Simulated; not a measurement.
FeAs2: isotropic strain +1.74 %

Take FeAs2 (space group Pnnm, No. 58; a = 5.2436 Å, b = 5.9061 Å, c = 2.8408 Å; non-magnetic) as the base.

Perturbation: an isotropic linear strain of +1.74 %; the atoms relax in the strained cell.

Method: PBEsol, spin-orbit coupling left out. k-mesh 6×6×12 (Γ-centred); smearing 0.05 eV (Fermi–Dirac).

- Volume per atom = 15.44 Å³ (base 14.66 Å³)
- Space group = Pnnm (No. 58) (base Pnnm (No. 58))
- Shortest interatomic distance = 2.372 Å (base 2.327 Å)
- Energy relative to the base (free energy F) = +19 meV/atom
- Band gap = 0.23 eV (base 0.25 eV)
- Gap character = indirect, R → Γ–Z (57 % along) (base indirect, R → Γ–Z (57 % along))
- Mean gap deformation potential ΔEg/Δln V = -0.3 eV
- Width of the top valence band = 0.56 eV (base 0.60 eV)

Cost of the whole job for the changed cell (relaxation, final SCF and bands): around 100 core-seconds (rough).

No phonon test of stability was made. Starting moments died away, wholly or in part, for the base; another magnetic solution may exist. The final runs are not spin-polarised. The zero or small gap of FeAs2 can change with the level of theory.
